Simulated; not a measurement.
BaTiO3 under load (space group P4mm), the program with PBEsol with spin-orbit coupling, rigid bands. Condition of this run: hydrostatic pressure 5 GPa with spin-orbit coupling (the target of the relaxation). Band gap 1.88 eV, N_c = 2.89e19 cm⁻³ and N_v = 1.51e20 cm⁻³ at 300 K, conductivity masses along y (a = (3.93, 0.00, 0.00) Å; b = (0.00, 3.93, 0.00) Å; c = (0.00, 0.00, 3.96) Å) of 0.421 mₑ (electrons) and 1.19 mₑ (holes). Take k_BT = 0.02585 eV.

### Question
What built-in voltage has an abrupt junction with N_A = 1e17 and N_D = 1e17 cm⁻³, all dopants ionised?

### Answer
V_bi = E_g/e − (k_BT/e) ln(N_c N_v/(N_A N_D)) = 1.88 − 0.02585 × 12.99 = 1.54 V, for the computed gap.

### Question
A film of it is 2 nm thick, with its normal along the direction named. Estimate the confinement energies in an infinite well.

### Answer
ħ²π²/(2m t²) = 0.376 eV·nm²/(m/mₑ × t²) gives 223 meV for electrons and 79.0 meV for holes, so the gap would widen to about 2.18 eV. Finite barriers and nonparabolic bands lower this, and with several valleys or bands the heaviest mass along the normal sets the lowest level, not this average.

### Question
Find the intrinsic carrier density and the intrinsic Fermi level.

### Answer
n_i = √(N_c N_v) exp(−E_g/2k_BT) = 6.61e19 × exp(−36.36) = 1.1e4 cm⁻³. The level lies (k_BT/2) ln(N_v/N_c) = 21 meV from mid-gap (positive towards the conduction band). Each 0.1 eV added to the gap lowers n_i by a factor of 6.9.

Rigid bands with the computed gap; masses take one relaxation time for all states.
